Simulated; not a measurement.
Base system: AlN in the wurtzite structure (space group P6_3mc, No. 186).

```
AlN
1.0
    3.11382     0.00000     0.00000
   -1.55691     2.69665     0.00000
    0.00000     0.00000     4.98358
Al N
2 2
Direct
  0.33333   0.66667   0.99641
  0.66667   0.33333   0.49641
  0.33333   0.66667   0.37839
  0.66667   0.33333   0.87839
```

The other end (x = 1) is GaN in the wurtzite structure (space group P6_3mc, No. 186): 11.37 Å³/atom, gap 1.88 eV.

Calculations: PBEsol, spin-orbit coupling left out.

For the base:

| Property | Value |
|---|---|
| Volume per atom | 10.46 Å³ |
| Band gap | 4.09 eV |
| Valence-band top at Γ | 0.00, -0.22, -0.22 eV |

Now apply this change: Ga replaces 83.3 % of the Al, ordered in a cell of 12 atoms (starting symmetry P3m1) and fully relaxed.

Tabulated Pauling electronegativity and covalent radius: Al 1.61, 1.21 Å; Ga 1.81, 1.22 Å.

Starting cell:

```xyz
12
Lattice="-1.5936 -2.7603 0.0000 -1.5936 2.7603 0.0000 0.0000 0.0000 -15.3035" Properties=species:S:1:pos:R:3 pbc="T T T"
Ga    -1.5936    -0.9201   -10.2206
Ga    -1.5936    -0.9201    -5.1195
Al    -1.5936    -0.9201    -0.0183
Ga    -1.5936     0.9201   -12.7712
Ga    -1.5936     0.9201    -7.6701
Ga    -1.5936     0.9201    -2.5689
N     -1.5936    -0.9201   -13.3732
N     -1.5936    -0.9201    -8.2721
N     -1.5936    -0.9201    -3.1709
N     -1.5936     0.9201   -10.8227
N     -1.5936     0.9201    -5.7215
N     -1.5936     0.9201    -0.6203
```

Problem. What does the calculation give for the volume per atom, band gap, mean first-shell distances and valence-band top at Γ after the change?

Solution. The volume per atom rises by 0.76 Å³ to 11.22 Å³; the band gap decreases by 1.979 eV (4.09 eV → 2.12 eV); the mean first-shell distances comes out as Al–N 1.912 Å (shortest bond in AlN 1.892 Å), Ga–N 1.944 Å (shortest bond in GaN 1.946 Å); the valence-band top at Γ (three highest levels, from the VBM) goes from 0.00, -0.22, -0.22 eV to 0.00, 0.00, -0.11 eV.

Each cell is one ordered arrangement of few atoms, which overstates ordering effects compared with a random alloy. Stability against distortions was not tested.
